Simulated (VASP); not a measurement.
GaN: energy against volume

GaN (zinc blende, F-43m, 11.776 Å³/atom and stress up to 0.24 GPa in the relaxed cell, cube axes along x, y and z) under an equal strain ε along all three axes. PBE in VASP (plane waves, PAW), 600 eV, 12×12×12 Γ-centred mesh, Gaussian smearing 0.05 eV; ions are relaxed, or left where forces stay under 0.02 eV/Å, within the symmetry of each cell.

Here V stands for volume and E for E less E0.

| volume (Å³/atom) | E less E0 (meV/atom) | pressure (GPa) |
|---|---|---|
| 11.083 | 24.06 | 11.52 |
| 11.254 | 13.30 | 8.27 |
| 11.426 | 5.80 | 5.23 |
| 11.600 | 1.42 | 2.40 |
| 11.776 | 0.00 | -0.24 |
| 11.953 | 1.38 | -2.70 |
| 12.132 | 5.45 | -4.98 |
| 12.314 | 12.03 | -7.11 |
| 12.496 | 21.02 | -9.08 |
| 12.868 | ? | ? |

The 9 complete rows are fitted with the third-order Birch-Murnaghan form, a cubic in V^(-2/3), E against V. With u = V^(-2/3) - 0.193, the rows have u = 0.008169, 0.006126, 0.004123, 0.002147, 0.000197, -0.001714, -0.003601, -0.005472, -0.007297. Least squares gives E = 0.017 - 152.21·u + 376091·u² + 358996·u³. Residuals (row less fit): -0.007, 0.019, -0.008, -0.007, -0.002, -0.001, 0.025, -0.022, 0.006; standard error 0.018 (degrees of freedom: 5). Its minimum lies at u = 0.000202, so V0 = (0.193202)^(-3/2) = 11.78. There d²E/du² = 752600 and d³E/du³ = 2154000, so B0 = (4/9) × 11.78^(-7/3) × 752600 × 0.160218 = 170 GPa (the last factor turns the table's units into GPa).

Problem. Predict the withheld E at V = 12.868 from the fit, and compare with the calculation.

Solution. u = -0.010893, so E = 0.017 - 152.21 × (-0.010893) + 376091 × (-0.010893)² + 358996 × (-0.010893)³ = 45.837 meV/atom. The calculation gives 45.70 meV/atom, 0.137 meV/atom below the prediction (0.3 % of the range of E in the table). The row lies outside the fitted rows, so this is an extrapolation. From the scatter of the fitted rows alone, a prediction at this place has a standard error of 0.074 meV/atom, so the miss is 1.9 times that.

Other structures, which can take over under pressure, weren't tried. The same form fitted to the pressure column gives B0' = 4.4. GaN is here a metastable form; wurtzite is the usual one. Rows are the converged runs of the series near zero and its far end; series whose fitted rows scatter by over a few per cent of the range, as at a crossing or softening among them, aren't shown in this form.
